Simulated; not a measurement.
TlF (Pbcm, No. 57) was calculated with r²SCAN+SOC (PAW).

Numerical settings: plane-wave cutoff 560 eV, 8×6×6 k mesh (along the axes of the cell as run), Fermi–Dirac smearing 0.01 eV, PAW data made under PBE.

Cell (measured lattice):

```xyz
8
Lattice="5.1830 0.0000 0.0000 0.0000 5.4886 0.0000 0.0000 0.0000 6.0956" Properties=species:S:1:pos:R:3 pbc="T T T"
Tl     1.2957     2.7970     1.5544
Tl     3.8872     5.4359     1.5544
Tl     1.2957     0.0527     4.5412
Tl     3.8872     2.6916     4.5412
F      1.2957     3.0890     5.2379
F      3.8872     5.1439     5.2379
F      1.2957     0.3447     0.8576
F      3.8872     2.3996     0.8576
```

Question: Predict the band gap, smallest direct gap on the k points sampled and Γ–Γ gap.

Answer: 
- band gap: 3.18 eV (indirect)
- smallest direct gap on the k points sampled: 3.28 eV
- Γ–Γ gap: 4.55 eV

Note: cell and atoms aren't relaxed at this level (largest force component 0.05 eV/Å, pressure -0.5 GPa).

Computed values are for the static lattice.

The result took about 40 core-minutes (a rough figure).
